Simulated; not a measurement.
**A computed series for hypothetical P6_422 BAs: response to strain**

Consider BAs (space group P6_422, No. 181; a hypothetical phase, not in the database extracts checked).

```xyz
6
Lattice="3.4290 0.0000 0.0000 -1.7145 2.9696 0.0000 0.0000 0.0000 7.4031" Properties=species:S:1:pos:R:3 pbc="T T T"
B     -0.8573     1.4848     2.4677
B      0.8573     1.4848     4.9354
B      1.7145     0.0000     0.0000
As    -0.8573     1.4848     6.1693
As     0.8573     1.4848     1.2339
As     1.7145     0.0000     3.7016
```

Cartesian axes are those of the cell as printed.

Strains are applied to the cell and any free atomic positions relax.

Computed with Kohn–Sham DFT with the PBEsol functional, run with PAW and 420 eV plane waves, no spin-orbit coupling.

Before the change:

- Band gap: 0.31 eV

The aim is a band gap between 0.39 eV and 0.46 eV. Which of these changes reaches it?
A. isotropic strain +2.49 %
B. uniaxial strain ε_xx = +0.42 %
C. uniaxial strain ε_zz = −2.90 %

A, isotropic strain +2.49 %. It gives 0.43 eV; uniaxial strain ε_xx = +0.42 % gives 0.31 eV; uniaxial strain ε_zz = −2.90 % gives 0.15 eV. Changes not listed may reach it too

Whether these cells are dynamically stable was not tested. The base started in P3_121 and relaxed to P6_422 at this level. The zero or small gap of BAs under uniaxial strain ε_zz = −2.90 % can change with the level of theory.
